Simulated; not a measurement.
MgO under load (space group I4/mmm), PBEsol, rigid bands. Condition of this run: biaxial strain xx = yy = -1.5 %, z clamped. Band gap 4.90 eV, N_c = 5.34e18 cm⁻³ and N_v = 1.48e20 cm⁻³ at 300 K, conductivity masses along x (a = (0.00, 2.08, 2.11) Å; b = (2.08, 0.00, 2.11) Å; c = (2.08, 2.08, 0.00) Å) of 0.367 mₑ (electrons) and 2.20 mₑ (holes). Take k_BT = 0.02585 eV.

### Question
Find the intrinsic carrier density and the intrinsic Fermi level.

### Answer
n_i = √(N_c N_v) exp(−E_g/2k_BT) = 2.81e19 × exp(−94.77) = 2.0e-22 cm⁻³. The level lies (k_BT/2) ln(N_v/N_c) = 43 meV from mid-gap (positive towards the conduction band). Each 0.1 eV added to the gap lowers n_i by a factor of 6.9.

### Question
A film of it is 5 nm thick, with its normal along the direction named. Estimate the confinement energies in an infinite well.

### Answer
ħ²π²/(2m t²) = 0.376 eV·nm²/(m/mₑ × t²) gives 41.0 meV for electrons and 6.84 meV for holes, so the gap would widen to about 4.95 eV. Finite barriers and nonparabolic bands lower this, and with several valleys or bands the heaviest mass along the normal sets the lowest level, not this average.

### Question
What thermal injection velocity √(2k_BT/πm) limits a ballistic channel along the direction named?

### Answer
8.88e6 cm/s for electrons and 3.63e6 cm/s for holes, a ratio of √(m_h/m_e) = 2.45, for dilute carriers.

Rigid bands with the computed gap; masses take one relaxation time for all states. Spin-orbit coupling is left out.
